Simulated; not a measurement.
Start of a relaxation of Pb-slab on MoTe2 (a run towards one local minimum of the spacing) (MoTe2 trigonal-prismatic (1H); facing Pb atop Te, held by symmetry; layers strained to one cell):

```
CELL_PARAMETERS angstrom
      3.50361     0.00000     0.00000
     -1.75181     3.03422     0.00000
      0.00000     0.00000    33.11100
ATOMIC_POSITIONS crystal
  Te 0.66667 0.33333 0.27181
  Mo 0.33333 0.66667 0.32648
  Te 0.66667 0.33333 0.38114
  Pb 0.66667 0.33333 0.46873
  Pb 0.00000 0.00000 0.55521
  Pb 0.33333 0.66667 0.64170
  Pb 0.66667 0.33333 0.72819
```

Calculation: PBE (plane waves to 420 eV, PAW). Scalar-relativistic, without spin–orbit coupling; the runs are not spin-polarised. Its k-point mesh 15×15×1, Fermi–Dirac width 0.05 eV. A dipole correction is on.

Without a dispersion term the force test is met over a range of spacings. Held fixed: the whole cell; x and y of atoms 6, 7 are held; free forces relaxed under 0.012 eV/Å.

What does it relax into, and how much energy is released?

The energy falls by 0.416 eV, and the end has space group P3m1, which the start had and the run cannot lower; the largest move of an atom within the cell is 0.602 Å (Te1).

```
CELL_PARAMETERS angstrom
      3.50361     0.00000     0.00000
     -1.75181     3.03422     0.00000
      0.00000     0.00000    33.11100
ATOMIC_POSITIONS crystal
  Te 0.66667 0.33333 0.25362
  Mo 0.33333 0.66667 0.30881
  Te 0.66667 0.33333 0.36407
  Pb 0.66667 0.33333 0.48036
  Pb 0.00000 0.00000 0.56667
  Pb 0.33333 0.66667 0.65715
  Pb 0.66667 0.33333 0.74257
```
